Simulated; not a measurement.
For layered BN in a hypothetical stacking (N over N, B over the hollows of the next layer, unlike ordinary h-BN with B over N; P6₃/mmc, No. 194, 4 atoms in the cell; start mp-7991), PBE-D4 (plane waves, PAW) gives:

| Item | Value |
|---|---|
| equilibrium lattice constant a | 2.506 Å |
| lattice parameter c | 7.024 Å |

### Question
What does r²SCAN-D4 (plane waves, PAW) give for the same quantities?

### Answer

- lattice constant a: 2.498 Å (falls by 0.3 %)
- lattice parameter c: 7.074 Å (goes up by 0.7 %)

Changes are worked out from the printed values.

Unless a cell is named, each level is at its own relaxed cell (PBE-D4 9.55, r²SCAN-D4 9.56 Å³/atom).

Caveats: the relaxation could not lower the start's symmetry, so the cell can be a saddle point above a distorted one (PBE-D4, r²SCAN-D4). The program's density-functional and Hartree–Fock values are scalar-relativistic unless marked +SOC, with PAW data made under PBE.

A start named mp-… is a Materials Project structure, which need not be a measured phase.
